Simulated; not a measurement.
```xyz
5
Lattice="3.0577 0.0000 0.0000 -1.5289 2.6481 0.0000 0.0000 0.0000 12.4870" Properties=species:S:1:pos:R:3 pbc="T T T"
Li     0.0000     0.0000     0.0008
Li     0.0000     3.5307     2.4986
Li     0.0000     1.7654     4.9948
Li     0.0000     0.0000     7.4910
Li     0.0000     3.5307     9.9887
```

The numbers are results of PBE (plane waves to 420 eV, PAW), not measurements. Scalar-relativistic, without spin–orbit coupling. Its k-point mesh 27×27×10, Fermi–Dirac width 0.1 eV.

**Question.** Which polytype is this, and how does it compare with the cubic form?

**Answer.** Li 5H (hccch), stacking ACBAC, hexagonality 40 %, space group P-3m1 (a stacking that need not occur in nature); 0 meV/atom against 3C, layer spacing over a = 0.8168 (ideal 0.8165).
